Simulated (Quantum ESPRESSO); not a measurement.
Input and output of a self-consistent single point for a (001) slab of MoSi2 (cut from a parent of space group no. 139; 6 atoms in the cell) (Quantum ESPRESSO).

Level of theory: PBE, PSlibrary PAW (PBE) pseudopotentials (plane waves; Quantum ESPRESSO 7.5).

```
CELL_PARAMETERS angstrom
      3.21000     0.00000     0.00000
      0.00000     3.21000     0.00000
      0.00000     0.00000    16.55470
ATOMIC_POSITIONS crystal
  Si 0.50338 0.49282 0.29953
  Si 0.96858 0.99082 0.38240
  Si 0.00258 0.99366 0.54349
  Si 0.50828 0.49680 0.61766
  Mo 0.01665 0.00870 0.69876
  Mo 0.50054 0.51720 0.46053
```

Reference input (self-consistent single point, DFT, PBE, plane waves, PSlibrary PAW (PBE) pseudopotentials): ecutwfc = 55 Ry; ecutrho = 330 Ry; occupations = smearing; smearing = marzari-vanderbilt; degauss = 0.019992 Ry; potentials = {Si: Si.pbe-n-kjpaw_psl.1.0.0.UPF, Mo: Mo.pbe-spn-kjpaw_psl.1.0.0.UPF}; K_POINTS = automatic 6 6 1 0 0 0; conv_thr = 1e-09 Ry; mixing_beta = 0.2. This run's input differs from it in these lines:

```diff
@@ -17,3 +17,3 @@
  smearing = 'marzari-vanderbilt',
- degauss = 0.019992,
+ degauss = 0.0018375,
 /
```

Output (repeated stretches shortened):

```
     Self-consistent Calculation

     iteration #  1     ecut=    55.00 Ry     beta= 0.20

---- Real-time Memory Report at c_bands before calling an iterative solver
           413 MiB given to the printing process from OS
           136 MiB allocation reported by mallinfo(arena+hblkhd)
------------------

     negative rho (up, down):  9.850E-05 0.000E+00

     total energy              =    -914.22134345 Ry
     estimated scf accuracy    <       1.57780485 Ry

     iteration #  2     ecut=    55.00 Ry     beta= 0.20

---- Real-time Memory Report at c_bands before calling an iterative solver
   [... lines left out ...]
           522 MiB given to the printing process from OS
           189 MiB allocation reported by mallinfo(arena+hblkhd)
------------------

     negative rho (up, down):  1.269E-04 0.000E+00

     total energy              =    -914.60823380 Ry
     estimated scf accuracy    <          1.5E-09 Ry

     iteration # 23     ecut=    55.00 Ry     beta= 0.20

---- Real-time Memory Report at c_bands before calling an iterative solver
           522 MiB given to the printing process from OS
           189 MiB allocation reported by mallinfo(arena+hblkhd)
------------------

     negative rho (up, down):  1.270E-04 0.000E+00
     End of self-consistent calculation

     the Fermi energy is     5.1277 ev

!    total energy              =    -914.60823380 Ry
     estimated scf accuracy    <          5.8E-10 Ry
     smearing contrib. (-TS)   =      -0.00007877 Ry
     internal energy E=F+TS    =    -914.60815503 Ry

      -> PAW hartree energy AE =     177.64465190 Ry
      -> PAW hartree energy PS =    -176.51614249 Ry
      -> PAW xc energy AE      =    -653.73144101 Ry
      -> PAW xc energy PS      =      55.54905349 Ry
      -> total E_H with PAW    =     523.49678592 Ry
      -> total E_XC with PAW   =    -661.82055457 Ry

     convergence has been achieved in  23 iterations

     negative rho (up, down):  1.270E-04 0.000E+00

     Forces acting on atoms (cartesian axes, Ry/au):

   [... lines left out ...]
     Total force =     0.100439     Total SCF correction =     0.000110
   [... lines left out ...]

     negative rho (up, down):  1.270E-04 0.000E+00
          total   stress  (Ry/bohr**3)                   (kbar)     P=      -37.23
  -0.00029003   0.00002689  -0.00006802          -42.66        3.96      -10.01
   0.00002689  -0.00028697  -0.00002001            3.96      -42.21       -2.94
  -0.00006802  -0.00002001  -0.00018220          -10.01       -2.94      -26.80

   JOB DONE.
```

The run converged in 23 iterations. Against the reference run the free energy falls by 1.1 meV/atom and the largest force goes from 1.557 to 1.582 eV/Å. Both runs use the same 6 × 6 × 1 mesh, which is coarse for so narrow a smearing in a metal, so k-point error may account for much of these small changes. The full log also holds: “c_bands:  1 eigenvalues not converged”.

The starting cell has typed, rounded lattice constants, without a prior relaxation at this level. The slab is cut from that crystal, and its faces are unrelaxed. Its atoms were displaced at random. Spin polarisation is off. The two faces of this cut differ, and no dipole correction was used. Forces in this geometry exceed 1 eV/Å.

Cost on one core of a shared machine: roughly 2 min.
